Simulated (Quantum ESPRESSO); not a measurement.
A self-consistent single point of AlAu4 (P2_13, 20 atoms in the cell) with Quantum ESPRESSO.

Method: LDA (PZ), PseudoDojo fully relativistic norm-conserving (PBE) pseudopotentials, run without spin–orbit coupling (plane waves; Quantum ESPRESSO).

```yaml
crystal:
  lattice:
    - [6.94617, 0.00000, 0.00000]
    - [0.00000, 6.94617, 0.00000]
    - [0.00000, 0.00000, 6.94617]
  atoms:
    - { symbol: Al, position: [0.06384, 0.06384, 0.06384] }
    - { symbol: Al, position: [0.43616, 0.93616, 0.56384] }
    - { symbol: Al, position: [0.56384, 0.43616, 0.93616] }
    - { symbol: Al, position: [0.93616, 0.56384, 0.43616] }
    - { symbol: Au, position: [0.68242, 0.68242, 0.68242] }
    - { symbol: Au, position: [0.81758, 0.31758, 0.18242] }
    - { symbol: Au, position: [0.18242, 0.81758, 0.31758] }
    - { symbol: Au, position: [0.31758, 0.18242, 0.81758] }
    - { symbol: Au, position: [0.78461, 0.94867, 0.38714] }
    - { symbol: Au, position: [0.71539, 0.05133, 0.88714] }
    - { symbol: Au, position: [0.28461, 0.55133, 0.61286] }
    - { symbol: Au, position: [0.21539, 0.44867, 0.11286] }
    - { symbol: Au, position: [0.38714, 0.78461, 0.94867] }
    - { symbol: Au, position: [0.88714, 0.71539, 0.05133] }
    - { symbol: Au, position: [0.61286, 0.28461, 0.55133] }
    - { symbol: Au, position: [0.11286, 0.21539, 0.44867] }
    - { symbol: Au, position: [0.94867, 0.38714, 0.78461] }
    - { symbol: Au, position: [0.05133, 0.88714, 0.71539] }
    - { symbol: Au, position: [0.55133, 0.61286, 0.28461] }
    - { symbol: Au, position: [0.44867, 0.11286, 0.21539] }
```

Reference input (self-consistent single point, DFT, LDA (PZ), plane waves, GBRV 1.5 ultrasoft (LDA) pseudopotentials): ecutwfc = 40 Ry; ecutrho = 320 Ry; occupations = smearing; smearing = marzari-vanderbilt; degauss = 0.0073499 Ry; potentials = {Al: al_lda_v1.uspp.F.UPF, Au: au_lda_v1.uspp.F.UPF}; K_POINTS = automatic 3 3 3 0 0 0; conv_thr = 1e-10 Ry. This run's input differs from it in these lines:

```diff
@@ -12,4 +12,3 @@
    ntyp = 2
-   ecutwfc = 40
-   ecutrho = 320
+   ecutwfc = 80
    occupations = 'smearing'
@@ -17,2 +16,3 @@
    degauss = 0.0073499
+   input_dft = 'pz'
 /
@@ -22,4 +22,4 @@
 ATOMIC_SPECIES
-Al    26.9815  al_lda_v1.uspp.F.UPF
-Au   196.9666  au_lda_v1.uspp.F.UPF
+Al    26.9815  Al.upf
+Au   196.9666  Au.upf
 CELL_PARAMETERS angstrom
```

Output, abridged:

```
     Message from routine setup:
     using ibrav=0 with symmetry is DISCOURAGED, use correct ibrav instead
     G-vector sticks info
     --------------------
     sticks:   dense  smooth     PW     G-vecs:    dense   smooth      PW
     Sum        4397    4397   1177               218695   218695   30047

     bravais-lattice index     =            0
   [... lines left out ...]
         5        Au     tau(   5) = (   0.6824200   0.6824200   0.6824200  )
         6        Au     tau(   6) = (   0.8175800   0.3175800   0.1824200  )
         7        Au     tau(   7) = (   0.1824200   0.8175800   0.3175800  )
         8        Au     tau(   8) = (   0.3175800   0.1824200   0.8175800  )
         9        Au     tau(   9) = (   0.7846100   0.9486700   0.3871400  )
        10        Au     tau(  10) = (   0.7153900   0.0513300   0.8871400  )
        11        Au     tau(  11) = (   0.2846100   0.5513300   0.6128600  )
        12        Au     tau(  12) = (   0.2153900   0.4486700   0.1128600  )
        13        Au     tau(  13) = (   0.3871400   0.7846100   0.9486700  )
        14        Au     tau(  14) = (   0.8871400   0.7153900   0.0513300  )
        15        Au     tau(  15) = (   0.6128600   0.2846100   0.5513300  )
        16        Au     tau(  16) = (   0.1128600   0.2153900   0.4486700  )
        17        Au     tau(  17) = (   0.9486700   0.3871400   0.7846100  )
        18        Au     tau(  18) = (   0.0513300   0.8871400   0.7153900  )
        19        Au     tau(  19) = (   0.5513300   0.6128600   0.2846100  )
        20        Au     tau(  20) = (   0.4486700   0.1128600   0.2153900  )

     number of k points=     4  Marzari-Vanderbilt smearing, width (Ry)=  0.0073
                       cart. coord. in units 2pi/alat
        k(    1) = (   0.0000000   0.0000000   0.0000000), wk =   0.0740741
        k(    2) = (   0.0000000   0.0000000   0.3333333), wk =   0.4444444
        k(    3) = (   0.0000000   0.3333333   0.3333333), wk =   0.8888889
        k(    4) = (   0.3333333   0.3333333   0.3333333), wk =   0.5925926

     Dense  grid:   218695 G-vectors     FFT dimensions: (  80,  80,  80)

     Initial potential from superposition of free atoms

     starting charge     315.9884, renormalised to     316.0000

 %%%%%%%%%%%%%%%%%%%%%%%%%%%%%%%%%%%%%%%%%%%%%%%%%%%%%%%%%%%%%%%%%%%%%%%%%%%%%%
     Error in routine cdiaghg (189):
     eigenvectors failed to converge
 %%%%%%%%%%%%%%%%%%%%%%%%%%%%%%%%%%%%%%%%%%%%%%%%%%%%%%%%%%%%%%%%%%%%%%%%%%%%%%

     stopping ...
```

The program stopped before any SCF iteration, when the eigensolver failed on the starting wavefunctions. The log doesn't show why, and several settings differ from the reference input, so the failure can't be pinned on any one of them.

The starting cell comes from a database of computed structures (which also holds hypothetical and non-ambient phases and stackings), without a prior relaxation at this level. Its lattice was rescaled by a random factor within 2.5 % of one.
